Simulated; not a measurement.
Input and output of a self-consistent single point for a (111) slab of SrF2 (cut from a parent of space group no. 225; 9 atoms in the cell).

Level of theory: PBE (plane waves, PAW).

The change in words: vacuum of 8 angstrom (first run: 14 Å); efield.axis: default → 3; efield.dipole_correction: default → true. Reference geometry:
```
CELL_PARAMETERS angstrom
      4.08071     0.00000     0.00000
      2.04036     3.53400     0.00000
      0.00000     0.00000    22.32971
ATOMIC_POSITIONS crystal
  F  0.66667 0.66667 0.31348
  F  0.33333 0.33333 0.38809
  F  0.00000 0.00000 0.46270
  F  0.66667 0.66667 0.53730
  F  0.33333 0.33333 0.61191
  F  0.00000 0.00000 0.68652
  Sr 0.00000 0.00000 0.35079
  Sr 0.33333 0.33333 0.50000
  Sr 0.66667 0.66667 0.64921
```

Reference input (self-consistent single point, DFT, PBE, plane waves, default PAW files): basis.ecutwfc = 420 eV; kpoints.mp_grid.grid = 6 6 1; hamiltonian.xc = pbe; hamiltonian.pseudopotentials = {kind: paw} (the program's default PAW files); scf.occupations.method = fermi_dirac; scf.occupations.width = 0.02 eV. This run's input differs from it in these lines:

Input:
```diff
@@ -5,13 +5,13 @@
     - [2.040357, 3.534001, 0.000000]
-    - [0.000000, 0.000000, 22.329711]
+    - [0.000000, 0.000000, 16.329697]
   atoms:
-    - { symbol: F, position: [0.666667, 0.666667, 0.313484] }
-    - { symbol: F, position: [0.333333, 0.333333, 0.388088] }
-    - { symbol: F, position: [0.000000, 0.000000, 0.462698] }
-    - { symbol: F, position: [0.666667, 0.666667, 0.537302] }
-    - { symbol: F, position: [0.333333, 0.333333, 0.611912] }
-    - { symbol: F, position: [0.000000, 0.000000, 0.686516] }
-    - { symbol: Sr, position: [0.000000, 0.000000, 0.350788] }
-    - { symbol: Sr, position: [0.333333, 0.333333, 0.500002] }
-    - { symbol: Sr, position: [0.666667, 0.666667, 0.649212] }
+    - { symbol: F, position: [0.666667, 0.666667, 0.244952] }
+    - { symbol: F, position: [0.333333, 0.333333, 0.346968] }
+    - { symbol: F, position: [0.000000, 0.000000, 0.448992] }
+    - { symbol: F, position: [0.666667, 0.666667, 0.551008] }
+    - { symbol: F, position: [0.333333, 0.333333, 0.653032] }
+    - { symbol: F, position: [0.000000, 0.000000, 0.755048] }
+    - { symbol: Sr, position: [0.000000, 0.000000, 0.295963] }
+    - { symbol: Sr, position: [0.333333, 0.333333, 0.500003] }
+    - { symbol: Sr, position: [0.666667, 0.666667, 0.704037] }
 basis:
@@ -25,2 +25,5 @@
     kind: paw
+efield:
+  axis: 3
+  dipole_correction: true
 scf:
@@ -32,3 +35,2 @@
   eigenvalues: true
-  stress: true
```

The program printed (abridged):

```
SCF iter   1: F=—  HF=-15500.989119 eV  |F-HF|=—  |Δ(HF+E_count)|=         —  Δρ=8.08e-4  dr2=2.12e-3  ethr=1.77e-3  p=0.000 e·Å  D=3.05e-5 V/Å  ΔV_dip=-0.00 eV  dr2_dipole=3.10e-9  V_vac-E_F(+/−)=4.51/4.51 eV  ⟨swp⟩=12.0  Hψ=1884  notcnv=0
all-band conjugate gradients solve this SCF's bands
efield: sawtooth ramp at fractional position 0.9500 (placed from the atoms, in the widest stretch of the axis that holds none …
   [... lines left out ...]
WARN: efield: at this solve's end the planar-averaged density reaches 4.36e-4 e/Å³ inside the ramp window [0.8888, 0.1112] (bound 1e-5 e/Å³) …
SCF 1 converged in 7 iterations: F = -15500.992066 eV  dr2 = 7.40e-8
Free energy (F): -15500.992066 eV
Internal energy: -15500.992066 eV  (E = F + TS)
E sigma→0 (E₀):  -15500.992066 eV
Fermi energy:    2.289240 eV
Dipole field:    D = 0.000040 V/Å  (p = 0.000053 e·Å, saw-weighted, corrected)
Work function:   Φ+ = withheld (plateau slope 4.4e-2 eV/Å)   Φ− = withheld (plateau slope 4.4e-2 eV/Å)
Levels:          The Fermi level and band energies are counted from a zero that moves with the ramp; work functions are not
Vacuum region:   at the solve's end the planar-averaged density reaches 4.36e-4 e/Å³ inside the ramp window [0.8888, 0.1112] (bound 1e-5 e/Å³)
--- Forces (eV/Å), atoms counted from 1 ---
  atom   1  F      0.00000000    -0.00000000    -0.06625737
  atom   2  F      0.00000000     0.00000000     0.07466216
  atom   3  F      0.00000000    -0.00000000    -0.08606884
  atom   4  F     -0.00000000     0.00000000     0.08648260
  atom   5  F      0.00000000    -0.00000000    -0.07436882
  atom   6  F     -0.00000000     0.00000000     0.06625314
  atom   7  Sr     0.00000000     0.00000000    -0.18919131
  atom   8  Sr     0.00000000    -0.00000000    -0.00068562
  atom   9  Sr    -0.00000000    -0.00000000     0.18917376
```

The run converged in 7 iterations. Against the reference run the free energy hardly moves (within 1 meV/atom), the largest force stays at 0.189 eV/Å and the gap on the mesh goes from 6.459 to 6.347 eV.

The starting cell has typed, rounded lattice constants, without a prior relaxation at this level. The slab is cut from that crystal, and its faces are unrelaxed. Its lattice was rescaled by up to half a per cent. Spin polarisation is off, which suits this closed-shell insulator; a gap of a slab can lie between surface states.
